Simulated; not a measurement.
NaCl, thickness series

The reference is NaCl in the rock salt structure (space group Fm-3m, No. 225; a = 5.696 Å). Axes: x, y, z lie along the cube axes.

Free-standing slabs (2 atom(s) a layer) normal to the z axis with 15 Å of vacuum; in-plane cell held at bulk.

The values are results of PBE (plane waves to 420 eV, PAW, spin-orbit coupling left out), not measurements.

Notes on the quantities. excess energy per area of both faces: slab less bulk energy over the cell's area: twice a surface energy.

```json
[
 {"variant": "base", "band gap": "5.00 eV", "excess energy per area of both faces": "–", "gap character": "–", "thickness between the outermost nuclei": "–"},
 {"variant": "1 layer", "band gap": "?", "excess energy per area of both faces": "–", "gap character": "indirect, M → Γ", "thickness between the outermost nuclei": "–"},
 {"variant": "2 layers", "band gap": "4.99 eV", "excess energy per area of both faces": "?", "gap character": "direct at Γ", "thickness between the outermost nuclei": "2.96 Å"},
 {"variant": "3 layers", "band gap": "4.96 eV", "excess energy per area of both faces": "0.29 J/m²", "gap character": "direct at Γ", "thickness between the outermost nuclei": "5.77 Å"},
 {"variant": "4 layers", "band gap": "4.97 eV", "excess energy per area of both faces": "0.29 J/m²", "gap character": "direct at Γ", "thickness between the outermost nuclei": "8.63 Å"},
 {"variant": "5 layers", "band gap": "4.97 eV", "excess energy per area of both faces": "0.29 J/m²", "gap character": "direct at Γ", "thickness between the outermost nuclei": "11.48 Å"},
 {"variant": "6 layers", "band gap": "4.98 eV", "excess energy per area of both faces": "0.29 J/m²", "gap character": "direct at Γ", "thickness between the outermost nuclei": "14.33 Å"},
 {"variant": "7 layers", "band gap": "4.98 eV", "excess energy per area of both faces": "0.29 J/m²", "gap character": "direct at Γ", "thickness between the outermost nuclei": "17.18 Å"}
]
```

**Question.** What belongs in the blanks?

**Answer.** 
- 1 layer, band gap: 4.71 eV
- 2 layers, excess energy per area of both faces: 0.28 J/m²

The excess energy carries the mismatch between the slab's and the bulk's meshes. No phonon test of stability was made. Labels are those of the standard path for the cell's own space group.

The program is a quantum-chemistry and plane-wave code.
